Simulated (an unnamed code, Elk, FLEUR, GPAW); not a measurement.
One structure in several programs: Cr3Fe (I4/mmm, 4 atoms in the cell)

Self-consistent single point, at a second geometry (lattice scaled by 0.98). First geometry:

```xyz
4
Lattice="-1.6931 1.6931 4.0361 1.6931 -1.6931 4.0361 1.6931 1.6931 -4.0361" Properties=species:S:1:pos:R:3 pbc="T T T"
Cr     0.0000     0.0000     4.0361
Cr     0.0000     1.6931     2.0180
Cr     1.6931     0.0000     2.0180
Fe     0.0000     0.0000     0.0000
```
Moments meant for the start (each program seeds them in its own way; μB, in the order of the atoms Cr Cr Cr Fe): 0.0 0.0 0.0 4.0.

Shared settings, as the unnamed code writes them: kpoints.mp_grid.grid = 6 6 6; scf.occupations.method = fermi_dirac; scf.occupations.width = 0.1 eV. Potentials and cutoffs stand in the table.

| code | model | ΔF from the first geometry (meV/atom) | cutoff |
|---|---|---|---|
| unnamed code | LDA (PW92), PAW files made with PBE | -48.6 | 420 eV |
| FLEUR | LDA (Vosko-Wilk-Nusair), all-electron FLAPW (FLEUR), scalar-relativistic valence | -45.6 | Kmax 3.8 1/bohr |
| Elk | LDA (PW92), all-electron FP-LAPW, Elk's shipped species files, APW+lo basis with extra local orbitals | -52.1 | rgkmax 7.5 |
| GPAW | LDA (Perdew-Wang 92), GPAW PAW datasets LDA (gpaw-data 1.0.1) | -50.3 | 850 eV |

On the unnamed code's run: the starting moments vanished: the run ended non-magnetic, which need not be the lowest state. At the first geometry the unnamed code had kept a moment of 0.80 μB per cell, so its ΔF compares a magnetic state with a non-magnetic one and isn't the effect of compression within one magnetic state. The program warned that a starting moment was not kept.

The spread over the programs that give each value: ΔF from the first geometry within 6.5 meV/atom.

FLEUR and Elk treat all electrons, but the usual bases taken here (sphere radii, linearisation, local orbitals, empty states) were not tested for convergence, so the values are no reference for the others.

The starting cell comes from a database of computed structures (which also holds hypothetical and non-ambient phases and stackings), without a prior relaxation at this level. For this run, on top of that: lattice scaled by 0.98.

Keys are those of the unnamed code.
